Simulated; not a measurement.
A periodic model of amorphous Si24O51Y2: The frame is taken from the quench, at a set temperature of 300 K (mean kinetic temperature of the stretch 366 K), run with the CHGNet potential and a short-range wall. O atoms were pushed apart under 1.9 Å during the dynamics, to hinder bonds among them. The volume is set by the preparation, not predicted. It is a model cell: composition and starting density were chosen by hand, and all elements were melted together. The stretch lasted under a few ps.

```xyz
77
Lattice="10.5137 0.0000 0.0000 0.0000 10.5137 0.0000 0.0000 0.0000 10.5137" Properties=species:S:1:pos:R:3 pbc="T T T"
Si     6.3972     5.5384     9.2989
Si     5.1579     8.3766    10.0655
Si     9.1381     7.6927     2.0316
Si     7.4368     8.7857     5.1727
Si     5.4741     9.4922     7.3918
Si     3.0446     7.9177     7.7964
Si     1.8057     9.8258     4.5263
Si     1.4807    10.3232     7.2136
Si     2.7189     2.2265     8.1837
Si     1.6001     6.7847     5.5926
Si     9.3306     6.2595     4.8037
Si     4.8152     1.9348     6.3461
Si     6.1891     3.3212     4.1440
Si     0.9219     8.6706     0.5397
Si     8.1525     3.4262     9.1300
Si     1.2253     2.7608     2.0671
Si     9.7640     0.4223     5.2680
Si     6.0375     8.2329     2.4893
Si     6.6358     4.2531     6.8794
Si     3.9917     3.6916     2.0486
Si     5.2779     2.8523    10.0042
Si     0.4487     3.7319     9.7284
Si    10.4656     6.6054    10.4249
Si     9.1463     3.1337     3.9359
O      7.5913     2.8399     3.4008
O      2.7215     3.0310     2.8460
O      4.0491     2.2177     9.1755
O      6.4817     4.4682     5.3060
O      5.2275     0.4646     6.7691
O      6.3393     8.9940     3.9495
O      1.7094     3.4493     8.7043
O      4.2493     8.5310     6.8320
O      7.9890     3.6541     7.5636
O      5.6213     3.0738     7.3138
O      1.9292     0.8412     8.4119
O      8.5037     9.9799     4.8901
O     10.3506     2.7746     2.9900
O      5.3164     2.1117     4.7742
O      5.9807     7.0058     9.9383
O      1.2974     6.9689     0.8855
O      5.2337     4.4926     9.8264
O      4.9962     7.0533     2.6864
O      6.9049     2.4690     9.7656
O      9.6238     2.7839     9.4905
O      0.0138     8.1270     9.7390
O      0.3934     0.1557     4.1516
O      8.0180     7.1768     5.3058
O      2.3998     0.0468     5.8292
O      7.8874     4.9809     9.7277
O      1.3297     8.4182     5.2106
O     10.4056     0.0444     6.6855
O      2.6298     9.4847     3.1549
O      7.5645     8.0602     1.8614
O      0.0455     6.3151     5.8404
O      1.7496     8.9232     7.8804
O      9.2534     1.9847     5.1947
O      0.2575     5.3236     9.5133
O      9.6541     7.1647     3.4511
O      9.3096     6.4197     0.9711
O      4.8486     2.4641     1.1397
O      3.2630     2.3814     6.6701
O      3.6764     7.9443     9.3816
O      2.3317     6.0768     4.3495
O      2.3293     9.3418     0.5522
O      3.4588     5.0083     1.4023
O      5.3429     9.1248     1.0716
O     10.2800     8.9369     1.7242
O      6.7861     8.9220     6.7029
O      1.6963     1.3727     1.4961
O      0.7889     3.7454     0.8193
O      9.1649     4.7273     4.3213
O      5.1683     4.0338     3.1117
O      6.3415     5.6290     7.6598
O      2.4056     6.6289     7.0410
O      5.5892     9.6148     9.0108
Y      3.3918     0.2845     1.6041
Y      2.9435     6.6809     2.4465
```

Method: PBE, scalar-relativistic without spin-orbit coupling (plane waves to 420 eV, PAW). Sampling: the zone centre alone; Fermi-Dirac width 0.02 eV; no spin polarisation.

**Question.** What static pressure (without the ions' kinetic part) does the frame have on this sampling and cutoff?

**Answer.** 0.35 GPa

**Question.** Predict the force on each atom.

**Answer.** 
```
atom     Fx     Fy     Fz
----  -----  -----  -----
Si1   -1.00   1.13   1.05
Si2   -0.79   0.68  -1.26
Si3    0.92   0.49  -0.33
Si4    0.18  -1.39   0.94
Si5   -0.75   0.44  -1.12
Si6    0.50   0.84   1.03
Si7   -1.68  -1.38  -1.80
Si8   -1.26   1.04  -1.52
Si9   -0.36   1.68   1.66
Si10  -0.18   1.28  -0.83
Si11  -0.69   2.03  -0.99
Si12   0.79   1.60   0.18
Si13   0.24   1.11  -1.17
Si14  -0.93  -1.39   0.90
Si15  -0.69  -0.47   1.76
Si16  -0.41   0.05   0.21
Si17  -0.30   0.71  -1.13
Si18   0.60  -0.06  -0.24
Si19  -0.21  -0.46   0.11
Si20   1.22  -0.46   0.75
Si21   1.11   0.97   0.94
Si22   1.26   0.15   0.59
Si23   2.03  -0.56  -0.79
Si24  -1.33  -1.01   2.01
O25   -0.18   0.50   0.36
O26   -0.97   0.31   0.28
O27   -0.46  -0.90   0.20
O28    0.63  -0.36  -0.84
O29   -0.12  -0.29   0.54
O30   -0.34  -0.28  -0.45
O31    0.14  -1.19  -0.14
O32   -0.25  -0.07   1.18
O33    1.10  -0.21  -1.64
O34   -1.09  -1.33  -1.28
O35   -0.28  -0.07  -0.63
O36   -0.40  -0.64   0.45
O37    1.92   0.12  -1.30
O38   -0.50  -0.78   1.22
O39    1.36  -0.80  -0.01
O40   -0.04   0.58  -0.12
O41    0.41  -0.18  -0.04
O42    1.04   0.75  -0.16
O43   -0.41   0.09  -0.09
O44   -0.26   0.99  -0.21
O45   -0.14  -0.12   0.11
O46    1.31  -0.39  -0.26
O47    0.03   0.49  -0.11
O48    0.56   0.87   1.28
O49   -0.43  -0.60   0.04
O50    0.39  -1.61   0.11
O51    1.37  -0.15   2.25
O52    0.69   0.80   1.29
O53   -0.26   0.10   0.50
O54    0.00  -0.49   0.44
O55    0.48  -0.99   0.52
O56    0.13   0.99  -0.54
O57   -0.91   0.75  -0.98
O58    0.24  -0.61   0.43
O59   -1.33   0.41   0.75
O60   -0.88   0.48  -1.43
O61    0.12   0.06  -0.41
O62    0.07  -0.69  -0.76
O63   -0.38  -0.07   0.72
O64    0.07   0.83  -0.63
O65   -0.01  -0.27  -1.29
O66   -0.45  -0.66   0.09
O67   -0.85  -0.47  -0.67
O68    1.35  -0.10  -1.27
O69   -1.11  -1.16  -1.11
O70    0.48  -0.55   0.19
O71   -0.24  -0.74   0.36
O72    0.59   0.09   0.27
O73   -0.41   0.78   0.52
O74    0.32  -0.27   0.00
O75    0.19  -0.76   0.75
Y76    0.09  -0.34   0.28
Y77   -0.61   1.11   0.32
```
(forces in eV/Å)
